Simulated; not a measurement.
Results of PBEsol (plane waves, PAW) for MoSe2 (R3m, No. 160, 3 atoms in the cell; start mp-7581; a measured phase of this formula has another space group).

Numerical settings: plane-wave cutoff 520 eV, 12×12×12 k mesh, Fermi–Dirac smearing 0.01 eV, no spin polarisation, scalar-relativistic PAW data made under PBE.

Cell (relaxed at this level):

```cif
data_Mo3Se6
_chemical_formula_sum 'Mo3 Se6'
_space_group_name_H-M_alt 'R3m :H'
_space_group_IT_number 160
_space_group_name_Hall 'R 3 -2"'
_cell_length_a 3.27196
_cell_length_b 3.27196
_cell_length_c 19.70114
_cell_angle_alpha 90.000
_cell_angle_beta 90.000
_cell_angle_gamma 120.000
loop_
_atom_site_label
_atom_site_type_symbol
_atom_site_symmetry_multiplicity
_atom_site_Wyckoff_symbol
_atom_site_fract_x
_atom_site_fract_y
_atom_site_fract_z
_atom_site_occupancy
Mo1 Mo 3 a 0.00000 0.00000 0.66680 1
Se1 Se 3 a 0.00000 0.00000 0.41784 1
Se2 Se 3 a 0.00000 0.00000 0.24903 1
```
(The calculation used a cell of 3 atoms; values per cell refer to that cell.)

Q: Estimate the band gap, smallest direct gap on the k points sampled and Γ–Γ gap that the calculation returns.

A: 
- band gap: 0.92 eV
- smallest direct gap on the k points sampled: 1.57 eV
- Γ–Γ gap: 3.50 eV

Note: the cell has widely spaced layers and the level no dispersion term, so their spacing and the moduli can rest on weak binding.

Spin–orbit coupling is not included.

The computed numbers hold no vibrational or temperature effects.

The result took very roughly 50 core-seconds.

A start named mp-… is a Materials Project structure, which need not be a measured phase.

The program is a first-principles code.
